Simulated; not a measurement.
## (Al,W)N: Al7WN8

A 16-atom cell of (Al,W)N started in the rock salt structure, site fractions Al 0.875, W 0.125, short-range order -0.14 in the first shell of the mixed sites (0 is random, a negative value favours unlike neighbours), space group Fm-3m at the end, an ordered arrangement that its symmetry holds.

The mixing enthalpy is taken against the end members in the rock salt type (which need not be the stable form of AlN and WN), relaxed in the same cell and mesh, with WN held in the symmetric form, which may not be a minimum.

All values below come from PBE (plane waves to 420 eV, PAW) without spin polarisation. An isolated W³⁺ ion (5d³) may carry a magnetic moment, which would lower the alloy's energy and so its mixing enthalpy. No spin–orbit coupling; with elements this heavy it can move edges by tenths of an eV. Its k-point mesh 5×5×5, Fermi–Dirac width 0.05 eV.

* **volume per atom**: 8.77 Å³
* **Al–N bonds**: 2.053 Å on average, from 1.990 to 2.064 (42)
* **N–W bonds**: 2.135 Å on average, from 2.135 to 2.135 (6)
* **mixing enthalpy per site of the mixed sublattice**: 271 meV
* **departure of the mean lattice parameter from Vegard's line**: +0.5 %

```
CELL_PARAMETERS angstrom
     -0.00001     4.12520     4.12520
      4.12520     0.00000     4.12520
      4.12520     4.12520    -0.00001
ATOMIC_POSITIONS crystal
  Al 0.00003 0.00000 0.99996
  Al 0.00001 0.00003 0.49996
  Al 0.00003 0.50002 0.99997
  Al 0.99997 0.50003 0.50003
  W  0.50000 0.99999 0.00000
  Al 0.50001 0.00004 0.49996
  Al 0.49999 0.50001 0.99998
  Al 0.50002 0.49999 0.49996
  N  0.24128 0.25869 0.25873
  N  0.24127 0.25871 0.74130
  N  0.24128 0.74128 0.25874
  N  0.24998 0.74999 0.75004
  N  0.74998 0.24999 0.25004
  N  0.75872 0.25871 0.74130
  N  0.75871 0.74127 0.25874
  N  0.75872 0.74126 0.74130
```
